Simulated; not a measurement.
Given:

```
LiF
1.0
    0.02443     2.00204     2.00204
    2.00204     0.02443     2.00204
    2.00204     2.00204     0.02443
Li F
1 1
Direct
  0.00000   0.00000   0.00000
  0.50000   0.50000   0.50000
```

Computed with PBE, rigid bands (plane waves, PAW, scalar-relativistic). Condition of this run: biaxial stress in (111) of 2.4 GPa (compression positive) (the target of the relaxation). Cell: cell and atoms relaxed with PBEsol, then loaded as said.

Problem. What conductivity effective mass do dilute holes have at 300 K?

Solution. 3.4 mₑ, from the conductivity averaged over directions. Under this stress the holes are much heavier along [111] than within the (111) plane.

Problem. Predict the electron conductivity mass (n e² τ/σ) at 300 K, by direction if it differs.

Solution. 0.92 mₑ, nearly the same in all directions.

Problem. And the band gap?

Solution. 9.38 eV at this level; semilocal functionals usually fall short of the measured gap.

Rigid bands, one relaxation time for all states, no polarons. Spin-orbit coupling is left out. Geometry: cell and atoms relaxed with PBEsol.
